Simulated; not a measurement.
Base system: KNbO3 in the cubic perovskite structure (space group Pm-3m, No. 221).

```
CELL_PARAMETERS angstrom
      3.98649     0.00000     0.00000
      0.00000     3.98649     0.00000
      0.00000     0.00000     3.98649
ATOMIC_POSITIONS crystal
  K  0.00000 0.00000 0.00000
  Nb 0.50000 0.50000 0.50000
  O  0.00000 0.50000 0.50000
  O  0.50000 0.50000 0.00000
  O  0.50000 0.00000 0.50000
```

Cartesian axes are those of the cell as printed.

Calculations: Kohn–Sham DFT with the PBEsol functional, run with PAW and 420 eV plane waves, spin-orbit coupling left out.

One thing is altered: uniaxial strain ε_xx = −1.06 %, all other strain components held at zero, atoms relaxed at fixed cell.

Task: Predict the stress tensor and what it implies for the stiffness.

Result: Stress of the strained cell less that of the base (GPa, compression positive):
```
   4.69    0.00    0.00
   0.00    0.83    0.00
   0.00    0.00    0.83
```

Then −Δσ_ii/ε with ε = -0.0106 gives relaxed-ion elastic constants: C11 ≈ 442 GPa, C12 ≈ 79 GPa and C13 ≈ 79 GPa.

Stability against distortions was not tested. Many cubic perovskites are stable only at high temperature; tilts and polar distortions were not tested. This is not the structure that KNbO3 has at room temperature and ambient pressure.
